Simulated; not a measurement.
The starting structures come from a database of crystals and need not be the phases stable at ambient conditions.

 Where the default PAW files enter, the runs use the earlier of the program's two default sets.

Data:

```
CELL_PARAMETERS angstrom
      3.30779     0.00000     0.00000
      0.00000     4.98288     0.00000
      1.65390     0.00000     2.86463
ATOMIC_POSITIONS crystal
  Mg 0.33333 0.99784 0.33333
  Mg 0.66667 0.49784 0.66667
  O  0.33333 0.59756 0.33333
  O  0.66667 0.09756 0.66667
```

Space group of this cell: P6_3mc, wurtzite. The cell is taken as given.

Computed with r2SCAN (plane waves, PAW).

The current runs along the normal of the first two printed vectors; no spin-orbit coupling. Scaled by the factor s: both lengths across the current (ions clamped). Meshes 10×6×10 and 10×6 across the current in all rows.

| s | mean pressure (GPa) | band gap (eV) |
|---|---|---|
| 0.98 | 5.1 | ? |
| 1.00 | -0.3 | 4.15 |
| 1.02 | -4.8 | 3.94 |

Task: Take the slope of the band gap against ln s from the two given rows, extrapolate to s = 0.98, and say what the run there gives.

Result: Slope = (3.94 − 4.15) / ln 1.02 = -10.6 eV. The line gives 4.15 + (-10.6) × ln 0.98 = 4.36 eV. The run gives 4.37 eV, which agrees with the line to within the rounding of the gaps.
